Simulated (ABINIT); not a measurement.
Input and output of a self-consistent single point for Si2W (P1, 3 atoms in the cell) (ABINIT)

Level of theory: PBE, PAW (JTH v2.0 PBE PAW) (plane waves; ABINIT 10.0.3).

Input:

```
# Si2W, JTH v2.0 PBE PAW
pp_dirpath "./"
pseudos "Si.GGA_PBE-JTH.xml, W.GGA_PBE-JTH.xml"
acell 8.5321248679 8.5321248679 8.5321248679
rprim
        -0.3560050608    0.3560050608    0.8640143479
         0.3560050608   -0.3560050608    0.8640143479
         0.3560050608    0.3560050608   -0.8640143479
natom 3
ntypat 2
znucl 14 74
typat 1 1 2
xcart
        -0.0224226746    0.0284247344    4.9008541840
         3.0591247122    3.0111021592    2.4653477737
         3.0382572271    3.0354384460   -7.3662167014
ecut 40 Ry
pawecutdg 80 Ry
pawxcdev 0
ixc 11
occopt 6
tsmear 0.05 eV
nband 16
kptopt 1
ngkpt 6 6 8
nshiftk 1
shiftk 0 0 0
nstep 60
tolvrs 1.0e-10
prtwf 0
prtden 0
prtvol 1
enunit 1
```

Log, with long lists cut:

```
 Symmetries : space group P1 (#  1); Bravais aP (primitive triclinic)

 -outvars: echo values of preprocessed input variables --------
            acell      8.5321248679E+00  8.5321248679E+00  8.5321248679E+00 Bohr
             ecut      2.00000000E+01 Hartree
           enunit           1
              ixc          11
         kptrlatt        6    0    0      0    6    0      0    0    8
          kptrlen      4.52821996E+01
            natom           3
            nband          16
            ngfft          36      36      36
          ngfftdg          50      50      50
             nkpt         148
            nstep          60
             nsym           1
           ntypat           2
           occopt           6
        pawecutdg      4.00000000E+01 Hartree
         pawxcdev           0
            rprim     -3.5600506080E-01  3.5600506080E-01  8.6401434790E-01
                       3.5600506080E-01 -3.5600506080E-01  8.6401434790E-01
                       3.5600506080E-01  3.5600506080E-01 -8.6401434790E-01
          spgroup           1
           tolvrs      1.00000000E-10
           tsmear      1.83746627E-03 Hartree
            typat      1  1  2
           useylm           1
             xred      3.3708100000E-01  3.2871100001E-01  9.8800000765E-04
                       6.6287100000E-01  6.7077600000E-01  9.9922099999E-01
                       4.7999994085E-05  5.1199999428E-04  9.9979199999E-01
            znucl       14.00000   74.00000

== DATASET  1 ==================================================================

 Exchange-correlation functional for the present dataset will be:
  GGA: Perdew-Burke-Ernzerhof functional - ixc=11
 Citation for XC functional:
  J.P.Perdew, K.Burke, M.Ernzerhof, PRL 77, 3865 (1996)

 Real(R)+Recip(G) space primitive vectors, cartesian coordinates (Bohr,Bohr^-1):
 R(1)= -3.0374796  3.0374796  7.3718783  G(1)=  0.0000000  0.1646102  0.0678253
 R(2)=  3.0374796 -3.0374796  7.3718783  G(2)=  0.1646102  0.0000000  0.0678253
 R(3)=  3.0374796  3.0374796 -7.3718783  G(3)=  0.1646102  0.1646102  0.0000000
 Unit cell volume ucvol=  2.7206013E+02 bohr^3
 Angles (23,13,12)=  1.38289890E+02  1.38289890E+02  6.04593069E+01 degrees

 Coarse grid specifications (used for wave-functions):

 getcut: wavevector=  0.0000  0.0000  0.0000  ngfft=  36  36  36
         ecut(hartree)=     20.000   => boxcut(ratio)=   2.09913

 Fine grid specifications (used for densities):

 getcut: wavevector=  0.0000  0.0000  0.0000  ngfft=  50  50  50
         ecut(hartree)=     40.000   => boxcut(ratio)=   2.05933

   1.24381609E+03                                ecore*ucvol(ha*bohr**3)

 newkpt: prtvol=0 or 1, do not print more k-points.
_setup2: Arith. and geom. avg. npw (full set) are    1162.378    1162.360

--- !BeginCycle
solver: {iscf: 17, nstep: 60, nline: 4, wfoptalg: 10, }
tolerances: {tolvrs: 1.00E-10, }
...

     iter   Etot(hartree)      deltaE(h)  residm     nres2
 ETOT  1  -74.667819504901    -7.467E+01 9.430E+00 9.076E+00
 ETOT  2  -77.054841655297    -2.387E+00 5.092E-02 7.799E+00
 ETOT  3  -77.043794854201     1.105E-02 3.708E-02 1.958E+00
 ETOT  4  -77.041213561974     2.581E-03 1.980E-02 2.895E-01
 ETOT  5  -77.041324947326    -1.114E-04 5.476E-03 1.232E-02
 ETOT  6  -77.041907222576    -5.823E-04 2.227E-03 1.781E-02
   [... 25 lines left out ...]
 ETOT 32  -77.042277770337    -1.375E-09 1.435E-05 1.142E-08
 ETOT 33  -77.042277771285    -9.475E-10 1.001E-05 1.770E-09
 ETOT 34  -77.042277771948    -6.638E-10 7.881E-06 7.005E-10
 ETOT 35  -77.042277772407    -4.581E-10 5.466E-06 2.749E-10
 ETOT 36  -77.042277772725    -3.183E-10 4.300E-06 4.714E-12

 At SCF step   36       nres2   =  4.71E-12 < tolvrs=  1.00E-10 =>converged.

 Cartesian components of stress tensor (hartree/bohr^3)
  sigma(1 1)= -1.03215371E-04  sigma(3 2)= -3.86444706E-06
  sigma(2 2)= -1.02270169E-04  sigma(3 1)=  5.79217752E-06
  sigma(3 3)= -1.70227263E-04  sigma(2 1)=  2.55793077E-06

 ----iterations are completed or convergence reached----

 reduced coordinates (array xred) for    3 atoms
       0.337081000002      0.328711000009      0.000988000008
       0.662870999998      0.670776000000      0.999220999995
       0.000047999994      0.000511999994      0.999791999988
 cartesian forces (eV/Angstrom) at end:
    1      0.14904181263718    -0.17808782186535     0.33170179180743
    2     -0.14456303543396     0.16339578542301    -0.26241479236634
    3     -0.00447877720322     0.01469203644234    -0.06928699944109
 frms,max,avg= 1.7809161E-01 3.3170179E-01  -1.494E-06  2.914E-06 -4.879E-05 e/A
 length scales=  8.532124867900  8.532124867900  8.532124867900 bohr
              =  4.515006020937  4.515006020937  4.515006020937 angstroms
 Fermi (or HOMO) energy (eV) =  10.67808   Average Vxc (eV)= -12.47575
 Eigenvalues (   eV  ) for nkpt= 148  k points:
 kpt#   1, nband= 16, wtk=  0.00347, kpt=  0.0000  0.0000  0.0000 (reduced coord)
 -63.02773  -27.30001  -27.25832  -27.25199   -3.30016    4.02111    7.13579    7.56268
   7.91102    7.91215   11.49812   13.48962   13.73352   14.03783   14.04513   15.50777
 prteigrs : prtvol=0 or 1, do not print more k-points.

--- !EnergyTerms
comment             : Components of total free energy in Hartree
kinetic             :  1.02390342399248E+01
hartree             :  1.59007621025429E+01
xc                  : -1.26106395508516E+01
Ewald energy        : -6.27531265022322E+01
psp_core            :  4.57184261669497E+00
local_psp           : -3.94052727701353E+01
spherical_terms     :  7.01511743274538E+00
internal            : -7.70422824313111E+01
'-kT*entropy'       :  4.91539593125143E-06
total_energy        : -7.70422775159151E+01
total_energy_eV     : -2.09642698693421E+03
...

-Cartesian components of stress tensor (GPa)         [Pressure=  3.6846E+00 GPa]
- sigma(1 1)= -3.03670054E+00  sigma(3 2)= -1.13695939E-01
- sigma(2 2)= -3.00889174E+00  sigma(3 1)=  1.70411718E-01
- sigma(3 3)= -5.00825816E+00  sigma(2 1)=  7.52569087E-02

 Calculation completed.
```

The run converged in 36 iterations.

The starting cell comes from a database of computed structures (which also holds hypothetical and non-ambient phases and stackings), without a prior relaxation at this level. Its atoms were displaced at random from the sites of space group no. 139. Spin polarisation is off. With a pressure of about 4 GPa the cell is away from its equilibrium volume at this level.

Cost on one core of a shared machine: roughly 10 min.
